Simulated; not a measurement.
System: rock-salt CsH. Method: PBE (PAW).

Run with plane-wave cutoff 520 eV, scalar-relativistic PAW data made under PBE.

Computed at the level's own relaxed cell.

**Question.** Give the computed equilibrium lattice constant a.

**Answer.** 
- equilibrium lattice constant a: 6.434 Å

Spin–orbit coupling is not included.

Cost on a shared machine: around 8 core-seconds (rough).
